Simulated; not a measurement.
The reference is GaN in the wurtzite structure (space group P6_3mc, No. 186; a = 3.1826 Å, c = 5.1854 Å). Axes: x lies along a and z along c of the hexagonal cell.

Computed with PBEsol/PAW, without spin-orbit coupling.

It is then changed as follows: uniaxial strain ε_zz = +0.60 %, all other strain components held at zero, atoms relaxed at fixed cell.

Task: Predict the stress tensor and what it implies for the stiffness.

Result: Stress of the strained cell less that of the base (GPa, compression positive):
```
  -0.54    0.00    0.00
   0.00   -0.54    0.00
   0.00    0.00   -2.26
```

Then −Δσ_ii/ε with ε = 0.0060 gives relaxed-ion elastic constants: C33 ≈ 377 GPa, C13 ≈ 90 GPa and C23 ≈ 90 GPa.

No phonon test of stability was made.
